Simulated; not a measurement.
# MgAl2H8 under a change: tensor shear ε_xz = +2.34 %

Consider MgAl2H8 (space group P-3m1, No. 164; a = 5.186 Å, c = 5.787 Å; a cell from a computed database, its experimental status unchecked; layered). Axes: x lies along a and z along c of the hexagonal cell.

It is then changed as follows: a pure shear with ε_xz = ε_zx = 0.0234, atoms relaxed at fixed cell.

Calculations: unnamed code, PBEsol, PAW, cutoff 420 eV, no SOC. Γ-centred 6×6×5 mesh, Fermi–Dirac width 0.05 eV.

| quantity | base | changed | shift |
|---|---|---|---|
| volume per atom | 12.25 Å³ | 12.25 Å³ | -0.007 Å³ |
| space group | P-3m1 (No. 164) | P-1 (No. 2) | – |
| energy relative to the base (free energy F) | 0 meV/atom | -1.7 meV/atom | -1.7 meV/atom |
| pressure (mean of the normal stresses, compression positive) | 0.00 GPa | -0.66 GPa | -0.66 GPa |
| band gap (an upper bound: an edge found on the path is not a true extremum; the base alone) | 4.22 eV | 4.06 eV | -0.16 eV |
| stress (xx, yy, zz, yz, xz, xy; compression positive) | – | (-0.66, -0.60, -0.72, -0.21, 0.11, 0.20) GPa | – |

Final structure:

```xyz
11
Lattice="5.1860 0.0000 0.1214 -2.5930 4.4912 -0.0607 0.1354 0.0000 5.7872" Properties=species:S:1:pos:R:3 pbc="T T T"
Mg     0.0000     0.0000     0.0000
Al     0.1230     2.9021     4.0455
Al     2.6054     1.5891     1.8023
H      4.0047     0.8745     1.3224
H     -1.2763     3.6167     4.5255
H      2.8244     3.1588     1.3891
H     -0.0960     1.3324     4.4588
H      1.4398     0.9738     0.8381
H      1.2887     3.5174     5.0097
H      0.3336     3.0681     2.4536
H      2.3948     1.4231     3.3942
```

Cost of the whole job for the changed cell (relaxation, final SCF and bands): very roughly 2.9 core-minutes.

The cells carry an imposed strain or load. Whether these cells are dynamically stable was not tested. Under tensor shear ε_xz = +2.34 % the cell ends below the base's energy or with stress of the wrong sign: the atoms slid into a distortion or the cell is elastically unstable, so the base is not a stable minimum at this level. No dispersion term is included in the PBEsol runs.
